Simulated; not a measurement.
A 94-atom cell of Ni vacancy + Si vacancy in MnP-type NiSi, charge 0, off equilibrium (a step of a relaxation). Level of theory: PBE, PAW (plane waves to 420 eV). 4×4×4 shifted k-points, no spin polarisation. The relaxation began from host sites. No random moves were made, so the site's symmetry is held.

```
94
Lattice="10.350 0.000 0.000 0.000 10.090 0.000 0.000 0.000 11.237" Properties=species:S:1:pos:R:3 pbc="T T T"
Ni     2.542     2.529     3.867
Ni     2.633     0.841     1.750
Ni     5.135     2.520     4.561
Si     1.638     2.489     0.490
Si     3.498     0.841     5.126
Si     4.241     2.511     2.344
Ni     0.042     0.841     6.674
Ni     2.539     2.518     9.496
Ni     2.623     0.841     7.365
Ni     5.134     2.518    10.187
Si     0.923     0.841     8.899
Si     1.649     2.518     6.066
Si     3.509     0.841    10.790
Si     4.242     2.522     7.964
Ni     0.039     4.182     1.058
Ni     2.539     5.886     3.861
Ni     2.622     4.195     1.752
Ni     5.132     5.886     4.555
Si     0.922     4.179     3.283
Si     1.650     5.886     0.477
Si     3.513     4.200     5.142
Si     4.243     5.886     2.334
Ni     0.044     4.209     6.676
Ni     2.546     5.886     9.491
Ni     2.626     4.200     7.364
Ni     5.131     5.886    10.181
Si     0.927     4.209     8.894
Si     1.660     5.886     6.083
Si     3.509     4.199    10.774
Si     4.245     5.886     7.959
Ni     0.039     7.590     1.058
Ni     2.542     9.243     3.867
Ni     2.622     7.577     1.752
Ni     5.135     9.252     4.561
Si     0.922     7.593     3.283
Si     1.638     9.283     0.490
Si     3.513     7.572     5.142
Si     4.241     9.261     2.344
Ni     0.044     7.563     6.676
Ni     2.539     9.253     9.496
Ni     2.626     7.572     7.364
Ni     5.134     9.253    10.187
Si     0.927     7.563     8.894
Si     1.649     9.254     6.066
Si     3.509     7.573    10.774
Si     4.242     9.250     7.964
Ni     5.234     0.841     1.061
Ni     7.727     2.523     3.862
Ni     7.827     0.841     1.759
Ni    10.291     2.507     4.548
Si     6.110     0.841     3.279
Si     6.848     2.518     0.475
Si     8.692     0.841     5.146
Si     9.439     2.485     2.329
Ni     5.204     0.841     6.672
Ni     7.731     2.510     9.493
Ni     7.806     0.841     7.370
Ni    10.311     2.528    10.169
Si     6.103     0.841     8.897
Si     6.835     2.518     6.085
Si     8.741     0.841    10.806
Si     9.424     2.526     7.952
Ni     5.217     4.198     1.059
Ni     7.725     5.886     3.862
Ni     7.815     4.201     1.757
Ni    10.313     5.886     4.553
Si     6.103     4.199     3.276
Si     6.835     5.886     0.475
Si     8.701     4.200     5.142
Si     9.435     5.886     2.334
Ni     5.215     4.203     6.676
Ni     7.719     5.886     9.489
Ni     7.804     4.203     7.365
Ni    10.304     5.886    10.181
Si     6.105     4.199     8.900
Si     6.836     5.886     6.082
Si     8.692     4.199    10.768
Si     9.421     5.886     7.960
Ni     5.217     7.574     1.059
Ni     7.727     9.249     3.862
Ni     7.815     7.571     1.757
Ni    10.291     9.264     4.548
Si     6.103     7.573     3.276
Si     6.848     9.254     0.475
Si     8.701     7.572     5.142
Si     9.439     9.287     2.329
Ni     5.215     7.569     6.676
Ni     7.731     9.262     9.493
Ni     7.804     7.569     7.365
Ni    10.311     9.244    10.169
Si     6.105     7.573     8.900
Si     6.835     9.253     6.085
Si     8.692     7.572    10.768
Si     9.424     9.246     7.952
```

Task: Which atoms (counted from 1) feel the largest forces, and how much energy is released by the end of this relaxation?

Result: 
```csv
atom,Fx,Fy,Fz,size (eV/Å)
Si61,0.42,0.00,0.36,0.56
Si4,-0.16,-0.26,0.26,0.40
Si36,-0.16,0.26,0.26,0.40
Ni49,0.39,0.00,-0.01,0.39
Si5,-0.23,0.00,-0.29,0.37
Ni2,0.01,0.00,-0.37,0.37
```
Relaxation lowers the energy by 0.16 eV.
